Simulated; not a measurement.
Consider this model of amorphous In₉Ga₉Zn₉O₃₈Sn. The frame is taken from the quench, at a set temperature of 300 K (mean kinetic temperature of the stretch 357 K), run with the CHGNet potential and a short-range wall. O atoms were pushed apart under 1.9 Å during the dynamics, to hinder bonds among them. The volume is set by the preparation, not predicted. It is a model cell: composition and starting density were chosen by hand, and all elements were melted together. The stretch lasted under a few ps.

```yaml
crystal:
  lattice:
    - [9.42045, 0.00000, 0.00000]
    - [0.00000, 9.42045, 0.00000]
    - [0.00000, 0.00000, 9.42045]
  atoms:
    - { symbol: In, position: [0.09827, 0.06963, 0.67662] }
    - { symbol: In, position: [0.61697, 0.60105, 0.07021] }
    - { symbol: In, position: [0.23429, 0.45410, 0.21837] }
    - { symbol: In, position: [0.42602, 0.24135, 0.43672] }
    - { symbol: In, position: [0.83099, 0.43824, 0.60452] }
    - { symbol: In, position: [0.27383, 0.72286, 0.88417] }
    - { symbol: In, position: [0.77864, 0.10456, 0.80039] }
    - { symbol: In, position: [0.64275, 0.73689, 0.70484] }
    - { symbol: In, position: [0.91340, 0.85301, 0.03259] }
    - { symbol: Ga, position: [0.97226, 0.74359, 0.70931] }
    - { symbol: Ga, position: [0.17908, 0.49119, 0.59171] }
    - { symbol: Ga, position: [0.50418, 0.29896, 0.10863] }
    - { symbol: Ga, position: [0.75143, 0.78772, 0.39768] }
    - { symbol: Ga, position: [0.25319, 0.08457, 0.04624] }
    - { symbol: Ga, position: [0.84664, 0.13039, 0.43024] }
    - { symbol: Ga, position: [0.36748, 0.79000, 0.19375] }
    - { symbol: Ga, position: [0.47100, 0.46549, 0.79066] }
    - { symbol: Ga, position: [0.87437, 0.44973, 0.28060] }
    - { symbol: Zn, position: [0.57488, 0.89648, 0.98087] }
    - { symbol: Zn, position: [0.97383, 0.21702, 0.07819] }
    - { symbol: Zn, position: [0.05566, 0.71920, 0.37736] }
    - { symbol: Zn, position: [0.15030, 0.03757, 0.32377] }
    - { symbol: Zn, position: [0.09968, 0.33835, 0.84244] }
    - { symbol: Zn, position: [0.67894, 0.05047, 0.20428] }
    - { symbol: Zn, position: [0.95726, 0.54167, 0.95814] }
    - { symbol: Zn, position: [0.51840, 0.54057, 0.44755] }
    - { symbol: Zn, position: [0.36035, 0.85024, 0.52844] }
    - { symbol: O, position: [0.47826, 0.48195, 0.22167] }
    - { symbol: O, position: [0.32806, 0.44387, 0.45215] }
    - { symbol: O, position: [0.88374, 0.56564, 0.76929] }
    - { symbol: O, position: [0.05792, 0.50101, 0.34303] }
    - { symbol: O, position: [0.45308, 0.28278, 0.67868] }
    - { symbol: O, position: [0.32568, 0.07158, 0.53534] }
    - { symbol: O, position: [0.73230, 0.76044, 0.91492] }
    - { symbol: O, position: [0.21053, 0.16303, 0.84821] }
    - { symbol: O, position: [0.36547, 0.91071, 0.02946] }
    - { symbol: O, position: [0.26530, 0.64359, 0.10440] }
    - { symbol: O, position: [0.58757, 0.40932, 0.95968] }
    - { symbol: O, position: [0.09897, 0.38742, 0.04668] }
    - { symbol: O, position: [0.24101, 0.83064, 0.33977] }
    - { symbol: O, position: [0.26438, 0.18771, 0.23675] }
    - { symbol: O, position: [0.11715, 0.69359, 0.57449] }
    - { symbol: O, position: [0.75256, 0.53609, 0.41022] }
    - { symbol: O, position: [0.75128, 0.02536, 0.02619] }
    - { symbol: O, position: [0.05267, 0.71871, 0.90287] }
    - { symbol: O, position: [0.01414, 0.02724, 0.47377] }
    - { symbol: O, position: [0.59381, 0.98244, 0.75992] }
    - { symbol: O, position: [0.55827, 0.20166, 0.26267] }
    - { symbol: O, position: [0.60879, 0.50215, 0.64928] }
    - { symbol: O, position: [0.29281, 0.89730, 0.73316] }
    - { symbol: O, position: [0.81727, 0.77820, 0.58917] }
    - { symbol: O, position: [0.78622, 0.21677, 0.59448] }
    - { symbol: O, position: [0.87200, 0.24893, 0.27447] }
    - { symbol: O, position: [0.44730, 0.15339, 0.98022] }
    - { symbol: O, position: [0.90669, 0.25742, 0.89133] }
    - { symbol: O, position: [0.05595, 0.34464, 0.62313] }
    - { symbol: O, position: [0.48248, 0.66685, 0.87470] }
    - { symbol: O, position: [0.53794, 0.74918, 0.49662] }
    - { symbol: O, position: [0.26228, 0.50817, 0.78254] }
    - { symbol: O, position: [0.89829, 0.79524, 0.25997] }
    - { symbol: O, position: [0.56690, 0.79392, 0.19127] }
    - { symbol: O, position: [0.07169, 0.03478, 0.10838] }
    - { symbol: O, position: [0.94439, 0.94793, 0.78216] }
    - { symbol: O, position: [0.82645, 0.53443, 0.10985] }
    - { symbol: O, position: [0.71706, 0.98397, 0.39506] }
    - { symbol: Sn, position: [0.40750, 0.08826, 0.75765] }
```

Computed with PBE, scalar-relativistic without spin-orbit coupling (plane waves to 420 eV, PAW). Sampling: the zone centre alone; Fermi-Dirac width 0.02 eV; no spin polarisation.

Problem. What static pressure (without the ions' kinetic part) does the frame have on this sampling and cutoff?

Solution. 0.77 GPa

Problem. Give the DFT forces beside those of the CHGNet potential, and the mean absolute difference of the components.

Solution. 
```json
[
 {"atom": "In1", "Fx": "0.00", "Fy": "-0.24", "Fz": "-0.96", "Fx CHGNet": "-0.11", "Fy CHGNet": "-0.20", "Fz CHGNet": "-0.79"},
 {"atom": "In2", "Fx": "0.36", "Fy": "0.42", "Fz": "-0.35", "Fx CHGNet": "0.30", "Fy CHGNet": "0.42", "Fz CHGNet": "-0.14"},
 {"atom": "In3", "Fx": "0.18", "Fy": "-0.26", "Fz": "-0.34", "Fx CHGNet": "0.23", "Fy CHGNet": "-0.18", "Fz CHGNet": "-0.31"},
 {"atom": "In4", "Fx": "-0.43", "Fy": "-0.57", "Fz": "0.32", "Fx CHGNet": "-0.29", "Fy CHGNet": "-0.50", "Fz CHGNet": "0.17"},
 {"atom": "In5", "Fx": "-0.60", "Fy": "-0.80", "Fz": "0.47", "Fx CHGNet": "-0.41", "Fy CHGNet": "-0.69", "Fz CHGNet": "0.31"},
 {"atom": "In6", "Fx": "-0.55", "Fy": "0.12", "Fz": "0.66", "Fx CHGNet": "-0.42", "Fy CHGNet": "0.26", "Fz CHGNet": "0.59"},
 {"atom": "In7", "Fx": "-0.06", "Fy": "0.32", "Fz": "0.06", "Fx CHGNet": "0.03", "Fy CHGNet": "0.44", "Fz CHGNet": "-0.01"},
 {"atom": "In8", "Fx": "-1.05", "Fy": "-0.63", "Fz": "1.22", "Fx CHGNet": "-0.84", "Fy CHGNet": "-0.49", "Fz CHGNet": "0.94"},
 {"atom": "In9", "Fx": "0.02", "Fy": "0.73", "Fz": "0.11", "Fx CHGNet": "-0.09", "Fy CHGNet": "0.62", "Fz CHGNet": "0.11"},
 {"atom": "Ga10", "Fx": "-0.33", "Fy": "-0.02", "Fz": "0.51", "Fx CHGNet": "-0.33", "Fy CHGNet": "0.04", "Fz CHGNet": "0.21"},
 {"atom": "Ga11", "Fx": "0.69", "Fy": "0.64", "Fz": "-0.57", "Fx CHGNet": "0.58", "Fy CHGNet": "0.85", "Fz CHGNet": "-0.57"},
 {"atom": "Ga12", "Fx": "0.14", "Fy": "1.02", "Fz": "-1.50", "Fx CHGNet": "0.38", "Fy CHGNet": "0.82", "Fz CHGNet": "-1.40"},
 {"atom": "Ga13", "Fx": "-0.58", "Fy": "0.07", "Fz": "0.03", "Fx CHGNet": "-0.46", "Fy CHGNet": "0.06", "Fz CHGNet": "0.11"},
 {"atom": "Ga14", "Fx": "1.53", "Fy": "0.51", "Fz": "0.08", "Fx CHGNet": "1.41", "Fy CHGNet": "0.48", "Fz CHGNet": "0.06"},
 {"atom": "Ga15", "Fx": "0.33", "Fy": "-0.74", "Fz": "0.69", "Fx CHGNet": "0.13", "Fy CHGNet": "-0.71", "Fz CHGNet": "0.51"},
 {"atom": "Ga16", "Fx": "-0.48", "Fy": "-0.43", "Fz": "-0.24", "Fx CHGNet": "-0.40", "Fy CHGNet": "-0.44", "Fz CHGNet": "-0.17"},
 {"atom": "Ga17", "Fx": "0.43", "Fy": "-1.20", "Fz": "0.16", "Fx CHGNet": "0.29", "Fy CHGNet": "-0.98", "Fz CHGNet": "0.26"},
 {"atom": "Ga18", "Fx": "0.28", "Fy": "0.34", "Fz": "-0.71", "Fx CHGNet": "0.20", "Fy CHGNet": "0.23", "Fz CHGNet": "-0.52"},
 {"atom": "Zn19", "Fx": "0.30", "Fy": "0.35", "Fz": "-0.15", "Fx CHGNet": "0.26", "Fy CHGNet": "0.39", "Fz CHGNet": "-0.16"},
 {"atom": "Zn20", "Fx": "-0.63", "Fy": "0.02", "Fz": "0.69", "Fx CHGNet": "-0.65", "Fy CHGNet": "0.08", "Fz CHGNet": "0.61"},
 {"atom": "Zn21", "Fx": "0.16", "Fy": "0.02", "Fz": "-0.75", "Fx CHGNet": "0.16", "Fy CHGNet": "0.00", "Fz CHGNet": "-0.62"},
 {"atom": "Zn22", "Fx": "0.05", "Fy": "-0.19", "Fz": "-0.05", "Fx CHGNet": "0.06", "Fy CHGNet": "-0.26", "Fz CHGNet": "-0.08"},
 {"atom": "Zn23", "Fx": "0.09", "Fy": "0.67", "Fz": "-0.45", "Fx CHGNet": "0.08", "Fy CHGNet": "0.60", "Fz CHGNet": "-0.32"},
 {"atom": "Zn24", "Fx": "-0.21", "Fy": "-0.24", "Fz": "0.92", "Fx CHGNet": "-0.04", "Fy CHGNet": "-0.37", "Fz CHGNet": "0.77"},
 {"atom": "Zn25", "Fx": "-0.08", "Fy": "-1.01", "Fz": "0.43", "Fx CHGNet": "0.00", "Fy CHGNet": "-0.84", "Fz CHGNet": "0.55"},
 {"atom": "Zn26", "Fx": "0.75", "Fy": "0.37", "Fz": "-0.11", "Fx CHGNet": "0.60", "Fy CHGNet": "0.35", "Fz CHGNet": "-0.16"},
 {"atom": "Zn27", "Fx": "-0.59", "Fy": "0.43", "Fz": "-0.34", "Fx CHGNet": "-0.52", "Fy CHGNet": "0.17", "Fz CHGNet": "-0.24"},
 {"atom": "O28", "Fx": "-0.13", "Fy": "-0.79", "Fz": "-0.09", "Fx CHGNet": "-0.07", "Fy CHGNet": "-0.77", "Fz CHGNet": "-0.11"},
 {"atom": "O29", "Fx": "-0.72", "Fy": "0.48", "Fz": "0.41", "Fx CHGNet": "-0.74", "Fy CHGNet": "0.34", "Fz CHGNet": "0.36"},
 {"atom": "O30", "Fx": "0.37", "Fy": "0.13", "Fz": "-0.75", "Fx CHGNet": "0.46", "Fy CHGNet": "-0.05", "Fz CHGNet": "-0.76"},
 {"atom": "O31", "Fx": "-0.38", "Fy": "0.56", "Fz": "0.41", "Fx CHGNet": "-0.37", "Fy CHGNet": "0.42", "Fz CHGNet": "0.45"},
 {"atom": "O32", "Fx": "-0.01", "Fy": "-0.42", "Fz": "0.06", "Fx CHGNet": "0.01", "Fy CHGNet": "-0.38", "Fz CHGNet": "0.10"},
 {"atom": "O33", "Fx": "-0.01", "Fy": "-0.25", "Fz": "0.22", "Fx CHGNet": "-0.11", "Fy CHGNet": "-0.31", "Fz CHGNet": "0.38"},
 {"atom": "O34", "Fx": "0.12", "Fy": "0.07", "Fz": "1.17", "Fx CHGNet": "0.12", "Fy CHGNet": "0.03", "Fz CHGNet": "0.97"},
 {"atom": "O35", "Fx": "0.18", "Fy": "-1.13", "Fz": "-0.27", "Fx CHGNet": "0.17", "Fy CHGNet": "-1.10", "Fz CHGNet": "-0.01"},
 {"atom": "O36", "Fx": "-1.13", "Fy": "-0.48", "Fz": "0.17", "Fx CHGNet": "-1.16", "Fy CHGNet": "-0.42", "Fz CHGNet": "0.17"},
 {"atom": "O37", "Fx": "0.27", "Fy": "0.54", "Fz": "0.13", "Fx CHGNet": "0.22", "Fy CHGNet": "0.49", "Fz CHGNet": "0.07"},
 {"atom": "O38", "Fx": "-1.03", "Fy": "-0.49", "Fz": "-0.50", "Fx CHGNet": "-0.99", "Fy CHGNet": "-0.41", "Fz CHGNet": "-0.46"},
 {"atom": "O39", "Fx": "0.03", "Fy": "0.25", "Fz": "0.16", "Fx CHGNet": "0.02", "Fy CHGNet": "0.33", "Fz CHGNet": "-0.03"},
 {"atom": "O40", "Fx": "0.51", "Fy": "0.69", "Fz": "0.47", "Fx CHGNet": "0.51", "Fy CHGNet": "0.70", "Fz CHGNet": "0.33"},
 {"atom": "O41", "Fx": "0.47", "Fy": "0.82", "Fz": "-0.28", "Fx CHGNet": "0.42", "Fy CHGNet": "0.65", "Fz CHGNet": "-0.20"},
 {"atom": "O42", "Fx": "0.14", "Fy": "-0.90", "Fz": "0.61", "Fx CHGNet": "0.07", "Fy CHGNet": "-0.88", "Fz CHGNet": "0.70"},
 {"atom": "O43", "Fx": "0.01", "Fy": "0.11", "Fz": "0.09", "Fx CHGNet": "0.00", "Fy CHGNet": "0.19", "Fz CHGNet": "-0.14"},
 {"atom": "O44", "Fx": "0.38", "Fy": "-0.23", "Fz": "-0.32", "Fx CHGNet": "0.26", "Fy CHGNet": "-0.23", "Fz CHGNet": "-0.22"},
 {"atom": "O45", "Fx": "0.14", "Fy": "1.09", "Fz": "0.36", "Fx CHGNet": "0.01", "Fy CHGNet": "0.91", "Fz CHGNet": "0.25"},
 {"atom": "O46", "Fx": "0.23", "Fy": "0.40", "Fz": "0.20", "Fx CHGNet": "0.07", "Fy CHGNet": "0.50", "Fz CHGNet": "0.12"},
 {"atom": "O47", "Fx": "-0.08", "Fy": "-0.30", "Fz": "0.15", "Fx CHGNet": "-0.06", "Fy CHGNet": "-0.38", "Fz CHGNet": "-0.05"},
 {"atom": "O48", "Fx": "0.40", "Fy": "-0.19", "Fz": "1.12", "Fx CHGNet": "0.23", "Fy CHGNet": "0.05", "Fz CHGNet": "0.92"},
 {"atom": "O49", "Fx": "-0.41", "Fy": "1.11", "Fz": "0.02", "Fx CHGNet": "-0.43", "Fy CHGNet": "0.87", "Fz CHGNet": "0.05"},
 {"atom": "O50", "Fx": "-0.21", "Fy": "-0.13", "Fz": "-0.21", "Fx CHGNet": "-0.15", "Fy CHGNet": "0.14", "Fz CHGNet": "-0.22"},
 {"atom": "O51", "Fx": "0.62", "Fy": "0.18", "Fz": "-1.39", "Fx CHGNet": "0.65", "Fy CHGNet": "0.16", "Fz CHGNet": "-1.25"},
 {"atom": "O52", "Fx": "-0.27", "Fy": "0.22", "Fz": "0.14", "Fx CHGNet": "-0.19", "Fy CHGNet": "0.06", "Fz CHGNet": "0.20"},
 {"atom": "O53", "Fx": "0.17", "Fy": "0.16", "Fz": "-0.36", "Fx CHGNet": "0.19", "Fy CHGNet": "0.18", "Fz CHGNet": "-0.28"},
 {"atom": "O54", "Fx": "-0.53", "Fy": "0.36", "Fz": "0.16", "Fx CHGNet": "-0.47", "Fy CHGNet": "0.31", "Fz CHGNet": "0.06"},
 {"atom": "O55", "Fx": "-0.37", "Fy": "-0.19", "Fz": "-0.61", "Fx CHGNet": "-0.18", "Fy CHGNet": "0.07", "Fz CHGNet": "-0.43"},
 {"atom": "O56", "Fx": "0.05", "Fy": "-0.27", "Fz": "0.36", "Fx CHGNet": "0.16", "Fy CHGNet": "-0.18", "Fz CHGNet": "0.25"},
 {"atom": "O57", "Fx": "0.71", "Fy": "-0.45", "Fz": "-0.81", "Fx CHGNet": "0.71", "Fy CHGNet": "-0.50", "Fz CHGNet": "-0.57"},
 {"atom": "O58", "Fx": "-0.04", "Fy": "-0.07", "Fz": "-0.12", "Fx CHGNet": "-0.05", "Fy CHGNet": "0.04", "Fz CHGNet": "-0.13"},
 {"atom": "O59", "Fx": "0.43", "Fy": "-0.35", "Fz": "-0.76", "Fx CHGNet": "0.30", "Fy CHGNet": "-0.56", "Fz CHGNet": "-0.75"},
 {"atom": "O60", "Fx": "0.39", "Fy": "-0.28", "Fz": "0.11", "Fx CHGNet": "0.34", "Fy CHGNet": "-0.36", "Fz CHGNet": "0.07"},
 {"atom": "O61", "Fx": "0.24", "Fy": "-0.42", "Fz": "-0.01", "Fx CHGNet": "0.08", "Fy CHGNet": "-0.31", "Fz CHGNet": "-0.06"},
 {"atom": "O62", "Fx": "-0.52", "Fy": "-1.10", "Fz": "-0.08", "Fx CHGNet": "-0.41", "Fy CHGNet": "-1.00", "Fz CHGNet": "-0.26"},
 {"atom": "O63", "Fx": "0.43", "Fy": "-0.17", "Fz": "-0.06", "Fx CHGNet": "0.43", "Fy CHGNet": "-0.27", "Fz CHGNet": "0.07"},
 {"atom": "O64", "Fx": "-0.11", "Fy": "-0.23", "Fz": "0.61", "Fx CHGNet": "-0.14", "Fy CHGNet": "-0.26", "Fz CHGNet": "0.68"},
 {"atom": "O65", "Fx": "-0.34", "Fy": "0.66", "Fz": "-0.48", "Fx CHGNet": "-0.29", "Fy CHGNet": "0.62", "Fz CHGNet": "-0.26"},
 {"atom": "Sn66", "Fx": "0.28", "Fy": "1.29", "Fz": "0.16", "Fx CHGNet": "0.26", "Fy CHGNet": "1.13", "Fz CHGNet": "0.30"}
]
```
(forces in eV/Å)
Mean absolute difference 0.093 eV/Å against an r.m.s. DFT component of 0.52 eV/Å.
